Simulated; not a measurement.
**Pressure series in NaCl**

Base system: NaCl in the rock salt structure (space group Fm-3m, No. 225; a = 5.6015 Å).

Cell and atoms are relaxed at each pressure.

Level of theory: plane-wave PAW DFT at the PBEsol level (unnamed code 420 eV), without spin-orbit coupling.

Notes on the quantities. hole mass: degenerate bands, along [100].

```json
[
 {"case": "base", "hole mass": "0.60, 2.7, 2.7 mₑ (at Γ)", "width of the top valence band": "0.80 eV", "density": "2.21 g/cm³", "shortest interatomic distance": "2.801 Å"},
 {"case": "pressure −2 GPa", "hole mass": "–", "width of the top valence band": "0.67 eV", "density": "2.00 g/cm³", "shortest interatomic distance": "2.893 Å"},
 {"case": "pressure −1 GPa", "hole mass": "0.62, 2.8, 2.8 mₑ (at Γ)", "width of the top valence band": "0.74 eV", "density": "2.12 g/cm³", "shortest interatomic distance": "2.841 Å"},
 {"case": "pressure 3 GPa", "hole mass": "0.55, 2.4, 2.4 mₑ (at Γ)", "width of the top valence band": "0.93 eV", "density": "2.42 g/cm³", "shortest interatomic distance": "2.715 Å"},
 {"case": "pressure 7 GPa", "hole mass": "0.51, 2.2, 2.2 mₑ (at Γ)", "width of the top valence band": "1.08 eV", "density": "2.64 g/cm³", "shortest interatomic distance": "2.640 Å"},
 {"case": "pressure 15 GPa", "hole mass": "0.47, 1.9, 1.9 mₑ (at Γ)", "width of the top valence band": "1.30 eV", "density": "2.96 g/cm³", "shortest interatomic distance": "2.541 Å"},
 {"case": "pressure 30 GPa", "hole mass": "0.43, 1.7, 1.7 mₑ (at Γ)", "width of the top valence band": "1.62 eV", "density": "3.38 g/cm³", "shortest interatomic distance": "2.431 Å"},
 {"case": "pressure 50 GPa", "hole mass": "0.40, 1.4, 1.4 mₑ (at Γ)", "width of the top valence band": "1.94 eV", "density": "3.79 g/cm³", "shortest interatomic distance": "2.339 Å"},
 {"case": "pressure 75 GPa", "hole mass": "0.38, 1.3, 1.3 mₑ (at Γ)", "width of the top valence band": "2.27 eV", "density": "4.20 g/cm³", "shortest interatomic distance": "2.262 Å"},
 {"case": "pressure 100 GPa", "hole mass": "0.36, 1.2, 1.2 mₑ (at Γ)", "width of the top valence band": "2.55 eV", "density": "4.53 g/cm³", "shortest interatomic distance": "2.205 Å"}
]
```

The levels and masses belong to the bands next to the band gap. Load acts through the strain it causes; cell and atoms are relaxed under it. Masses are band curvatures over ±0.01 Å⁻¹ around the edge. No phonon test of stability was made. Competing high-pressure phases were not computed.
